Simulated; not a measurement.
Surface dipole of Cl on the unreconstructed (100) surface of rock-salt TiC (top plane C + Ti) against coverage, at the site 'top Ti', the lowest in the largest cell among the sites where it stayed whole and in place in three cells or more. Each cell holds one Cl; the change of the work function counts from the clean slab in the same cell, the adsorption energy from ½ Cl2(g) (no zero-point or thermal terms).

Level of theory: PBE (plane waves to 420 eV, PAW).

Slabs of 4 planes (6.6 Å), the lower half held, dipole-corrected, Fermi-Dirac smearing 0.1 eV, no spin-orbit coupling.

```json
[
 {"area an adsorbate A (Å²)": "84.5", "k-mesh": "4x4", "Δφ (eV)": "1.03", "E_ads (eV)": "-1.04", "height (Å)": "2.52", "moment of the cell (μB)": "no spin"},
 {"area an adsorbate A (Å²)": "37.6", "k-mesh": "5x5", "Δφ (eV)": "1.93", "E_ads (eV)": "-0.90", "height (Å)": "2.48", "moment of the cell (μB)": "no spin"},
 {"area an adsorbate A (Å²)": "18.8", "k-mesh": "5x10", "Δφ (eV)": "2.36", "E_ads (eV)": "-0.61", "height (Å)": "2.44", "moment of the cell (μB)": "no spin"},
 {"area an adsorbate A (Å²)": "9.4", "k-mesh": "10x10", "Δφ (eV)": "2.61", "E_ads (eV)": "-0.36", "height (Å)": "2.39", "moment of the cell (μB)": "no spin"}
]
```

**Question.** Work out the dipole that each adsorbate adds along the outward normal, from the Helmholtz relation, and say how it changes with coverage.

**Answer.** A sheet of dipoles p at n = 1/A per area shifts the vacuum level, Δφ = −e n p/ε₀, so p = −ε₀ A Δφ/e with ε₀ = 0.005526 e/(V·Å) and 1 e·Å = 4.803 D. A = 84.5 Å²: p = -0.481 e·Å = -2.31 D. A = 37.6 Å²: p = -0.401 e·Å = -1.93 D. A = 18.8 Å²: p = -0.245 e·Å = -1.18 D. A = 9.4 Å²: p = -0.136 e·Å = -0.65 D. The dipole points into the surface at the lowest coverage (positive end inward, raising the work function) and keeps 28 % of that size in the densest layer.

Depolarisation. In Topping's model the dipoles weaken each other as p = p₀/(1 + κ α n^(3/2)), with κ near 9 for a square net and 11 × (√3/2)^(3/2) ≈ 8.9 for a triangular one, so 1/p is a line in n^(3/2). The least-squares line through the cells n × n (rows such as 2 × 1 have another κ) gives p₀ = -2.61 D and α = 9.6 Å³ (κ = 9); it meets the rows within 2 %, with 3 points for two parameters, which is no strong test.

Binding. From the thinnest to the densest layer E_ads moves by 0.68 eV: binding is weaker in the densest layer. The slabs are thin and the meshes differ from cell to cell, which leaves some hundredths of an eV open.
